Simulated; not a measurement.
# BaTiO3: response to strain

Base system: BaTiO$_{3}$ (space group P4mm, No. 99; a = 3.973 Å, c = 4.112 Å). Axes: x, y, z lie along a, b, c of the conventional cell.

Strains are applied to the cell and any free atomic positions relax; under biaxial strain the out-of-plane vector relaxes too; under stress the whole cell relaxes.

The values are results of r2SCAN, PAW, 500 eV (no SOC), earlier PAW set, not measurements.

Candidates:
(a) biaxial strain +2.06 %, plane normal [001], relaxed out of plane
(b) uniaxial stress, 3 GPa compression along x
(c) biaxial strain +4.12 %, plane normal [001], relaxed out of plane

For the base:

| Quantity | Value |
|---|---|
| Smallest direct gap | 2.70 eV |

Order them by smallest direct gap, highest first.

(b) uniaxial stress, 3 GPa compression along x (2.75 eV), (a) biaxial strain +2.06 %, plane normal [001], relaxed out of plane (2.48 eV), (c) biaxial strain +4.12 %, plane normal [001], relaxed out of plane (2.30 eV)

Symmetry kept the polarisation along z in all cells. Biaxial tension favours in-plane polarisation in BaTiO$_{3}$, so (a) and (c) are symmetry-held states, and their gaps are not those of the relaxed in-plane polar phase. Beyond what the load breaks, stability against distortions was not tested. All final runs are without spin polarisation.
